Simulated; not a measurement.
A user runs the unnamed code on the (101) slab of LiCl (cut from a parent of space group no. 225; 16 atoms in the cell) and asks whether the run is sound. The aim is a self-consistent single point with DFT, PBE, plane waves, PAW files.

Cell that was meant: a = 5.0542 Å, b = 7.1478 Å, c = 21.3927 Å, α = 90.00°, β = 90.00°, γ = 90.00°.

Part of the input:

Unnamed-code input:
```yaml
  lattice:
    - [5.054243, 0.000000, 0.000000]
    - [0.000000, 7.147779, 0.000000]
    - [0.000000, 0.000000, 8.892715]
  atoms:
    - { symbol: Li, position: [0.000000, 0.446429, 0.398934] }
    - { symbol: Li, position: [0.500000, 0.196429, 0.196790] }
    - { symbol: Li, position: [0.000000, 0.946429, 0.398934] }
    - { symbol: Li, position: [0.500000, 0.696429, 0.196790] }
    - { symbol: Li, position: [0.000000, 0.946429, 0.803210] }
    - { symbol: Li, position: [0.500000, 0.696429, 0.601066] }
    - { symbol: Li, position: [0.000000, 0.446429, 0.803210] }
    - { symbol: Li, position: [0.500000, 0.196429, 0.601066] }
    - { symbol: Cl, position: [0.000000, 0.696429, 0.196790] }
    - { symbol: Cl, position: [0.500000, 0.946429, 0.398934] }
    - { symbol: Cl, position: [0.000000, 0.196429, 0.196790] }
    - { symbol: Cl, position: [0.500000, 0.446429, 0.398934] }
    - { symbol: Cl, position: [0.000000, 0.196429, 0.601066] }
    - { symbol: Cl, position: [0.500000, 0.446429, 0.803210] }
    - { symbol: Cl, position: [0.000000, 0.696429, 0.601066] }
    - { symbol: Cl, position: [0.500000, 0.946429, 0.803210] }
kpoints:
  mp_grid: { grid: [4, 3, 1] }
hamiltonian:
```

Output (repeated stretches shortened):

```
WARN basis.ecutwfc = 420 eV, the default
WARN dft: RAYON_NUM_THREADS=1 ignored (pool sized by the plan → 1); use --threads N
   [... lines left out ...]
Symmetry: 16 space group operations
Space group: Pmmn (ITA 59), of the structure as read, at distance tolerance 6.8e-5 Å
k-points: 6 of 12
Initial density: superposition of atomic densities (chi_scale 0.1, normalization cell, long waves kept (reshape's long-wave potential 0.04 eV rms))
Initial wavefunctions: pseudopotential atomic-orbital guess
Eigensolver: davidson
Functional: x = pbe(κ = 0.804, μ = 0.2195149727645171), c = pbe(β = 0.06672455060314922)
SCF iter   1: F=—  HF=-10301.447105 eV  |F-HF|=—  |Δ(HF+E_count)|=         —  Δρ=2.78e-2  dr2=3.19e0  ethr=3.10e-3  ⟨swp⟩=13.2  Hψ=2114  notcnv=0  defer=3
all-band conjugate gradients solve this SCF's bands
preconditioner: auto → Resta (q_TF=auto, 2.164 Å⁻¹)
SCF iter   2: F=—  HF=-10301.188357 eV  |F-HF|=—  |Δ(HF+E_count)|=   2.59e-1  S|Δr|=    0.00e0  Δρ=1.54e-2  dr2=9.61e-1  ethr=3.10e-3  ⟨swp⟩=2.8  Hψ=424  notcnv=0  defer=72
   [... lines left out ...]
SCF iter   7: F=—  HF=-10301.202976 eV  |F-HF|=—  |Δ(HF+E_count)|=   4.99e-4  S|Δr|=    0.00e0  Δρ=1.92e-5  dr2=2.08e-6  ethr=1.10e-7  ⟨swp⟩=2.8  Hψ=632  notcnv=0  defer=72
SCF iter   8: F=—  HF=-10301.202979 eV  |F-HF|=—  |Δ(HF+E_count)|=   3.19e-6  S|Δr|=    0.00e0  Δρ=9.20e-6  dr2=5.94e-7  ethr=2.60e-9  ⟨swp⟩=2.0  Hψ=418  notcnv=0  defer=72
SCF iter   9: F=-10301.202979 eV  HF=-10301.202979 eV  |F-HF|=2.89e-9  |Δ(HF+E_count)|=   5.73e-9  S|Δr|=    0.00e0  Δρ=1.20e-6  dr2=5.62e-9  ethr=1.25e-10  ⟨swp⟩=18.2  Hψ=2480  notcnv=0
SCF 1 converged in 9 iterations: F = -10301.202979 eV  dr2 = 5.62e-9
Stability not checked (fill_not_monotonic)
Free energy (F): -10301.202979 eV
Internal energy: -10301.202979 eV  (E = F + TS)
E sigma→0 (E₀):  -10301.202979 eV
Fermi energy:    3.153510 eV
--- Forces (eV/Å), atoms counted from 1 ---
  atom   1  Li    -0.00000000     0.00000000    -0.21194588
  atom   2  Li    -0.00000000    -0.00000000     0.34617433
  atom   3  Li    -0.00000000    -0.00000000    -0.21194588
  atom   4  Li    -0.00000000    -0.00000000     0.34617433
   [... lines left out ...]
  atom  16  Cl    -0.00000000     0.00000000     0.33921238
--- Stress (GPa, compression-positive) ---
       -1.850829       0.000000       0.000000
        0.000000       2.013686      -0.000000
        0.000000      -0.000000      -0.788745
  P = ⅓ Tr σ = -0.2086 GPa (-2.086 kbar)
  The stress holds the Pulay correction. Without it, at fixed plane waves, as pw.x and ABINIT print it: P = -0.2123 GPa
```

Task: Is this run sound? If not, what is wrong?

Result: The run is not sound. The fault is too little vacuum between periodic images. Layers that are a few Å apart interact, so the cell no longer models an isolated surface or sheet. To fix it, widen the vacuum. The run converged in 9 iterations without an error; against the sound input the free energy drops by 20.9 meV/atom, the largest force goes from 0.551 to 0.346 eV/Å and the gap on the mesh goes from 4.478 to 4.637 eV.

On the sound input: the starting cell comes from a database of computed structures (which also holds hypothetical and non-ambient phases and stackings), without a prior relaxation at this level. The slab is cut from that crystal, and its faces are unrelaxed. Its lattice was rescaled in the plane by a random factor within 2.5 % of one. Spin polarisation is off, though cut faces can carry moments; a gap of a slab can lie between surface states.
